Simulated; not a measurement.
The starting structures come from a database of crystals and need not be the phases stable at ambient conditions.

Tunnelling through a barrier is set by its complex band structure: the current falls as exp(−2κd) with the smallest κ.

Input:

```xyz
3
Lattice="3.7170 0.0000 0.0000 -1.8585 3.2190 0.0000 0.0000 0.0000 6.0875" Properties=species:S:1:pos:R:3 pbc="T T T"
Hf     0.0000     0.0000     0.0000
Se     1.8585     1.0730     4.5000
Se     0.0000     2.1460     1.5875
```

The cell was relaxed by PBE-D3(BJ); by r2SCAN it stands under a pressure of 1.6 GPa.

Transport runs along the normal of the first two printed cell vectors, the (001) plane of the conventional cell.

No gap correction and no spin-orbit coupling; mid-gap is the computed energy nearest the middle.

Task: State the band gap and the smallest decay constant κ at mid-gap according to r2SCAN.

Result: Gap 0.58 eV on a 12×12×6 mesh; κ = 0.097 1/Å, at the zone centre.
